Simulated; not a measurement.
## Pressure series in ZnSnP2

The reference is ZnSnP$_{2}$ in the chalcopyrite structure (space group I-42d, No. 122).

```yaml
crystal:
  lattice:
    - [-2.82559, 2.82559, 5.66361]
    - [2.82559, -2.82559, 5.66361]
    - [2.82559, 2.82559, -5.66361]
  atoms:
    - { symbol: Zn, position: [0.75000, 0.25000, 0.50000] }
    - { symbol: Zn, position: [0.00000, 0.00000, 0.00000] }
    - { symbol: Sn, position: [0.25000, 0.75000, 0.50000] }
    - { symbol: Sn, position: [0.50000, 0.50000, 0.00000] }
    - { symbol: P, position: [0.10329, 0.12500, 0.47829] }
    - { symbol: P, position: [0.64671, 0.62500, 0.52171] }
    - { symbol: P, position: [0.37500, 0.89671, 0.02171] }
    - { symbol: P, position: [0.87500, 0.35329, 0.97829] }
```

Cell and atoms are relaxed at each pressure.

Calculations: unnamed code, r2SCAN, PAW, cutoff 500 eV, no spin-orbit coupling, earlier PAW set.

Notes on the quantities. enthalpy: H = E + PV relative to the base's energy.

| change | volume per atom | band gap | enthalpy |
|---|---|---|---|
| base | 22.61 Å³ | 1.24 eV | – |
| pressure −2 GPa | 23.28 Å³ | 1.09 eV | -0.29 eV/atom |
| pressure −1 GPa | 22.93 Å³ | 1.17 eV | -0.14 eV/atom |
| pressure 1.8 GPa | 22.09 Å³ | 1.36 eV | +0.25 eV/atom |
| pressure 4.2 GPa | … | 1.47 eV | +0.58 eV/atom |
| pressure 9 GPa | 20.49 Å³ | 1.37 eV | +1.21 eV/atom |
| pressure 18 GPa | … | 1.19 eV | +2.32 eV/atom |
| pressure 45 GPa | 16.60 Å³ | 0.72 eV | +5.30 eV/atom |
| pressure 60 GPa | … | 0.48 eV | +6.81 eV/atom |

Problem. What belongs in the blanks?

Solution. 
- pressure 4.2 GPa, volume per atom: 21.48 Å³
- pressure 18 GPa, volume per atom: 19.10 Å³
- pressure 60 GPa, volume per atom: 15.70 Å³

Load acts through the strain it causes; cell and atoms are relaxed under it. No phonon test of stability was made. No other phases were tried under pressure.
